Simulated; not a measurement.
Starting structure for Br on the 1x1 (110) surface of bcc W, one in a 1x1 cell, started at the site 'top W'.

```xyz
5
Lattice="2.7577 0.0000 0.0000 -0.9192 2.6000 0.0000 0.0000 0.0000 26.0000" Properties=species:S:1:pos:R:3 pbc="T T T"
W      0.9192     1.3000     9.6951
W      0.0000     0.0000    11.8698
W      0.9192     1.3000    14.1302
W      0.0000     0.0000    16.3049
Br     1.8385     2.6000    19.2049
```

Method: PBE (plane waves to 420 eV, PAW).

Model: 5-atom slab, 6.6 Å thick at the start under the adsorbate (thin: gaps and levels are the slab's own), 12x12x1 mesh, Fermi-Dirac 0.1 eV, dipole correction, 2 atoms held, the rest relaxed; start symmetry kept, larger cells not searched; no spin, no spin-orbit, no U, no dispersion correction. Held atoms (counted from 1): 1, 2.

Q: Which atoms move most when this structure relaxes, how far, and what energy is gained?

A: the energy falls by 0.13 eV. At the end it is bonded to W. In PBE it is, or lies within 0.03 eV of, the lowest of the starts that converged. Moves over a fifth of the largest (Å, atoms counted from 1):

```csv
atom,Δx,Δy,Δz
Br5,0.00,0.00,-0.27
```

Path of the relaxation:

```tsv
step	E − E_final (eV)	largest force component (eV/Å)
1	0.127	0.761
2	0.019	0.485
3	0.009	0.198
4	0.000	0.027
5	0.000	0.027
```
